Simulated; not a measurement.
Start from AlAs in the wurtzite structure (space group P6_3mc, No. 186; a model cell, its experimental status unchecked).

AlAs has the hexagonal space group P6₃mc (No. 186), the wurtzite structure, Pearson symbol hP4. Conventional cell: a = b = 4.0035 Å, c = 6.5808 Å, α = β = 90.00°, γ = 120.00°. Al on 2b is coordinated by 4 As at 2.455–2.464 Å (tetrahedral). As on 2b is surrounded by 4 Al at 2.455–2.464 Å (tetrahedral). (Neighbours: up to the widest gap in distance over summed covalent radii, below 1.35, at either atom; cation-cation and far metal-metal contacts left out.)

Level of theory: PBEsol (plane waves to 420 eV, PAW, scalar-relativistic without spin-orbit coupling).

Base values:

```
Quantity                                       Result
---------------------  ------------------------------
Band gap                                      1.64 eV
Smallest direct gap                           1.72 eV
Density                                    3.70 g/cm³
Valence-band top at Γ            0.00, 0.00, -0.13 eV
Gap character          indirect, Γ → L–M (20 % along)
```

Now apply this change: cell and atoms relaxed at a pressure of 9 GPa.

Q: Estimate the effect on the band gap, smallest direct gap, density, valence-band top at Γ and gap character.

A: The band gap drops by 0.045 eV, from 1.64 eV to 1.59 eV; the smallest direct gap rises by 0.34 eV, from 1.72 eV to 2.06 eV; the density increases by 0.393 g/cm³ (3.70 g/cm³ → 4.10 g/cm³); the valence-band top at Γ (three highest levels, from the VBM) becomes 0.00, 0.00, -0.17 eV (base: 0.00, 0.00, -0.13 eV); the gap character becomes indirect, Γ → M (base: indirect, Γ → L–M (20 % along)).

Load acts through the strain it causes; cell and atoms are relaxed under it. Whether these cells are dynamically stable was not tested. No other phases were tried under pressure. This is not the structure that AlAs has at room temperature and ambient pressure.

The program is an electronic-structure code.
